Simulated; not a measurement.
Defect calculation: In on the Si site + Fe interstitial in silicon

Calculation: PBE, PAW (plane waves to 420 eV). The supercell holds 64 host sites (2×2×2 repeats of the unit cell), with a 2×2×2 shifted k-point sampling for the final energies. Sites at the start: the Si site; void 2.37 Å away. Finite-size correction: monopole term and site-potential alignment. Dielectric constants: PBE linear response of the host. Host gap at this level: 0.61 eV. Finite-size and sampling errors can reach tenths of an eV here. PBE underestimates the host's gap, which shifts levels and can delocalise carriers. Spin–orbit coupling is left out, and no Hubbard U is applied to the open shells. Each state is the lowest found from its start.

```json
[
 {"charge": "+1†", "moment (μB)": "4.0", "largest move off a lattice site (Å)": "0.32", "image correction with alignment (eV)": "0.40", "above the lowest spin state (eV)": "0.00"},
 {"charge": "+1†", "moment (μB)": "not spin-polarised", "largest move off a lattice site (Å)": "0.35", "image correction with alignment (eV)": "0.42", "above the lowest spin state (eV)": "0.33"},
 {"charge": "0†", "moment (μB)": "3.0", "largest move off a lattice site (Å)": "0.26", "image correction with alignment (eV)": "0.00", "above the lowest spin state (eV)": "0.00"},
 {"charge": "0†", "moment (μB)": "3.0", "largest move off a lattice site (Å)": "0.26", "image correction with alignment (eV)": "0.00", "above the lowest spin state (eV)": "0.00"}
]
```

† Not settled in this cell, so no level is given: charge +1: a level filled in part, carriers not clearly localised, level within 0.1 eV of a band edge or past it; charge 0: carriers not clearly localised.

Starting moments that weren't kept: charge 0 began with 1 μB and ended with 3.0.

Flagged in the runs: a doubtful potential alignment, a strain field that reaches the edge of the cell.
